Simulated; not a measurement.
A set of related cells and their band gap.

Cell A: CaF2 (fluorite, Fm-3m), 3 atoms in the cell, k-point mesh 10×10×10 on the run's own vectors.
CaF$_{2}$ has the cubic space group Fm-3m (No. 225), the fluorite structure, Pearson symbol cF12. Cell: a = b = c = 5.5118 Å, α = β = γ = 90.00°. Ca on 4a is coordinated by 8 F at 2.387 Å (cubic). F on 8c is coordinated by 4 Ca at 2.387 Å (tetrahedral). (Neighbours: up to the widest gap in distance over summed covalent radii, below 1.35, at either atom; cation-cation and far metal-metal contacts left out.)
(The calculation used a cell of 3 atoms; values per cell refer to that cell.)

Cell B: SrF2 (fluorite, Fm-3m), 3 atoms in the cell, k-point mesh 10×10×10 on the run's own vectors.
```
SrF2
1.0
    0.00000     2.92828     2.92828
    2.92828     0.00000     2.92828
    2.92828     2.92828     0.00000
Sr F
1 2
Direct
  0.00000   0.00000   0.00000
  0.75000   0.75000   0.75000
  0.25000   0.25000   0.25000
```

Cell C: BaF2 (fluorite, Fm-3m), 3 atoms in the cell, k-point mesh 10×10×10 on the run's own vectors.
```
CELL_PARAMETERS angstrom
      0.00000     3.12238     3.12238
      3.12238     0.00000     3.12238
      3.12238     3.12238     0.00000
ATOMIC_POSITIONS crystal
  Ba 0.00000 0.00000 0.00000
  F  0.25000 0.25000 0.25000
  F  0.75000 0.75000 0.75000
```

Plane-wave PAW calculations with the program, its default PAW set, cutoff 420 eV, 500 eV for r2SCAN. The structures are at rest with PBE; other levels are single points on them. HSE06 runs on coarser k-point meshes, which give the PBE gaps of the finer ones within 0.03 eV. Neutral cells; Fermi-Dirac smearing of at most 0.05 eV in the solids, energies taken to zero width. The lattices are those relaxed with PBE, so at other levels the solids can be strained, which adds to the spread. Spin-orbit coupling is left out. A dispersion term ran beside these levels; it doesn't touch the electrons. Gaps are highest filled to lowest empty Kohn-Sham level on the run's k-point mesh, states of defects and surfaces included; edges off the mesh make the true gap smaller, and under 0.08 eV counts as none.

Problem. Predict the band gap (eV) of each cell with r2SCAN.

Solution. 
```tsv
cell	r2SCAN
A	7.80 (indirect)
B	7.42 (indirect)
C	7.31 (indirect)
```

With r2SCAN the value is lowest for C and highest for A.

Problem. How do the other levels compare?

Solution. 
```json
[
 {"cell": "A", "PBE": "7.14 (indirect)", "HSE06": "9.20"},
 {"cell": "B", "PBE": "6.79 (indirect)", "HSE06": "8.82"},
 {"cell": "C", "PBE": "6.74 (indirect)", "HSE06": "8.68"}
]
```

With PBE the value is lowest for C and highest for A. With HSE06 the value is lowest for C and highest for A.
